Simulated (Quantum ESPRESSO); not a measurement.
The steps of a band-structure calculation for Ga2O3 (C2/m, 10 atoms in the cell) with Quantum ESPRESSO.

Computed with PBEsol, PseudoDojo standard norm-conserving (PBESOL) pseudopotentials (plane waves; Quantum ESPRESSO 7.5).

Step 1 (scf):

```fortran
&CONTROL
   calculation = 'scf'
   prefix = 'run'
   outdir = './work'
   pseudo_dir = './'
   tprnfor = .true.
   tstress = .true.
/
&SYSTEM
   ibrav = 0
   nat = 10
   ntyp = 2
   ecutwfc = 85
   occupations = 'smearing'
   smearing = 'gauss'
   degauss = 0.00147
/
&ELECTRONS
   conv_thr = 1.0d-10
   mixing_beta = 0.3
/
ATOMIC_SPECIES
Ga    69.7230  Ga.upf
O     15.9990  O.upf
ATOMIC_POSITIONS {crystal}
Ga    0.34116000    0.34116000    0.68527000
Ga    0.65884000    0.65884000    0.31473000
Ga    0.90953000    0.90953000    0.20521000
Ga    0.09047000    0.09047000    0.79479000
O     0.50353000    0.50353000    0.74334000
O     0.49647000    0.49647000    0.25666000
O     0.82663000    0.82663000    0.43677000
O     0.17337000    0.17337000    0.56323000
O     0.16450000    0.16450000    0.10915000
O     0.83550000    0.83550000    0.89085000
K_POINTS {automatic}
4 4 2  1 1 1
CELL_PARAMETERS {angstrom}
   6.08067500    -1.50900400     0.00000000
   6.08067500     1.50900400     0.00000000
  -1.37070100     0.00000000     5.59554200
```

Step 2 (bands):

```fortran
&CONTROL
   calculation = 'bands'
   prefix = 'run'
   outdir = './work'
   pseudo_dir = './'
   verbosity = 'high'
/
&SYSTEM
   ibrav = 0
   nat = 10
   ntyp = 2
   ecutwfc = 85
   occupations = 'smearing'
   smearing = 'gauss'
   degauss = 0.00147
   nbnd = 55
/
&ELECTRONS
   conv_thr = 1.0d-10
   startingwfc = 'random'
   diago_thr_init = 1.0d-6
/
ATOMIC_SPECIES
Ga    69.7230  Ga.upf
O     15.9990  O.upf
ATOMIC_POSITIONS {crystal}
Ga    0.34116000    0.34116000    0.68527000
Ga    0.65884000    0.65884000    0.31473000
Ga    0.90953000    0.90953000    0.20521000
Ga    0.09047000    0.09047000    0.79479000
O     0.50353000    0.50353000    0.74334000
O     0.49647000    0.49647000    0.25666000
O     0.82663000    0.82663000    0.43677000
O     0.17337000    0.17337000    0.56323000
O     0.16450000    0.16450000    0.10915000
O     0.83550000    0.83550000    0.89085000
K_POINTS {crystal_b}
11
  0.00000000   0.50000000   0.00000000  11  ! X
  0.00000000   0.00000000   0.00000000   6  ! G
  0.00000000   0.00000000  -0.50000000   1  ! Y
  0.00000000   0.50000000  -0.50000000  12  ! L
  0.00000000   0.00000000   0.00000000   7  ! G
 -0.50000000  -0.50000000   0.50000000   1  ! Z
 -0.50000000   0.00000000   0.50000000  12  ! N
  0.00000000   0.00000000   0.00000000   5  ! G
 -0.50000000  -0.50000000   0.00000000   1  ! M
 -0.50000000   0.00000000   0.00000000  11  ! R
  0.00000000   0.00000000   0.00000000   1  ! G
CELL_PARAMETERS {angstrom}
   6.08067500    -1.50900400     0.00000000
   6.08067500     1.50900400     0.00000000
  -1.37070100     0.00000000     5.59554200
```

Step 3 (bands.x):

```fortran
&BANDS
   prefix = 'run'
   outdir = './work'
   filband = 'bands.dat'
   lsym = .false.
/
```

Output of bands (abridged):

```
     Atomic positions and unit cell read from directory:
     ./work/run.save/

     Message from routine setup:
     using ibrav=0 with symmetry is DISCOURAGED, use correct ibrav instead
     G-vector sticks info
     --------------------
     sticks:   dense  smooth     PW     G-vecs:    dense   smooth      PW
     Sum        1767    1767    505                73391    73391   11157

     bravais-lattice index     =            0
   [... lines left out ...]
     unit-cell volume          =     692.9644 (a.u.)^3
   [... lines left out ...]
     Davidson diagonalization with overlap

     ethr =  1.00E-06,  avg # of iterations = 33.8

     End of band structure calculation

          k = 0.2576 1.0380 0.0631 (  9172 PWs)   bands (ev):

    -8.5959  -8.4364  -8.3386  -8.1950  -7.9502  -7.9410  -3.7274  -3.7227
    -3.6878  -3.6733  -3.6663  -3.6160  -3.5659  -3.5269  -3.5154  -3.4909
    -3.4042  -3.3260  -3.3212  -3.3098  -3.2962  -3.2731  -2.9624  -2.7867
    -2.4482  -2.4195   2.1475   2.4525   2.8247   3.3745   4.0280   4.8757
     5.4681   5.6611   5.9387   5.9599   6.9559   7.2242   7.5980   7.8383
     8.3865   8.4303   8.6995   9.0668  14.8474  15.7989  16.5343  16.7440
    17.2494  17.6558  19.1825  19.6208  20.5151  20.6033  21.1907

          k = 0.2342 0.9436 0.0574 (  9157 PWs)   bands (ev):

    -8.6574  -8.4215  -8.3286  -8.1970  -7.9507  -7.9417  -3.7320  -3.7221
    -3.6883  -3.6719  -3.6637  -3.6142  -3.5705  -3.5310  -3.5109  -3.4958
    -3.4183  -3.3346  -3.3205  -3.3125  -3.2997  -3.2679  -2.9524  -2.7953
    -2.4719  -2.4291   2.1795   2.4798   2.7635   3.5291   4.0070   4.9246
     5.4546   5.6718   5.9030   6.0733   6.9553   7.1628   7.6577   7.8511
     8.3649   8.4337   8.6717   9.0714  14.8932  15.8189  16.3115  16.7607
    17.4579  17.6953  19.1622  19.5183  20.4933  20.6305  21.1235

   [... 66 blocks of this kind left out ...]
```

Output of bands.x (abridged):

```
     Reading xml data from directory:

     ./work/run.save/

     G-vector sticks info
     --------------------
     sticks:   dense  smooth     PW     G-vecs:    dense   smooth      PW
     Sum        1767    1767    505                73391    73391   11157

     Reading collected, re-writing distributed wavefunctions
     high-symmetry point:  0.2576 1.0380 0.0631   x coordinate   0.0000
     high-symmetry point:  0.0000 0.0000 0.0000   x coordinate   1.0713
     high-symmetry point:  0.0000 0.0000-0.5598   x coordinate   1.6311
     high-symmetry point:  0.2576 1.0380-0.4967   x coordinate   1.6311
     high-symmetry point:  0.0000 0.0000 0.0000   x coordinate   2.8103
     high-symmetry point: -0.5152 0.0000 0.4336   x coordinate   3.4837
     high-symmetry point: -0.2576 1.0380 0.4967   x coordinate   3.4837
     high-symmetry point:  0.0000 0.0000 0.0000   x coordinate   4.6628
     high-symmetry point: -0.5152 0.0000-0.1262   x coordinate   5.1932
     high-symmetry point: -0.2576 1.0380-0.0631   x coordinate   5.1932
     high-symmetry point:  0.0000 0.0000 0.0000   x coordinate   6.2645

     Plottable bands (eV) written to file bands.dat.gnu
     Bands written to file bands.dat

   JOB DONE.
```

The gap along the path is 2.52 eV.

The starting cell comes from a database of computed structures (which also holds hypothetical and non-ambient phases and stackings), without a prior relaxation at this level. Its lattice was rescaled by a random factor within 2.5 % of one.
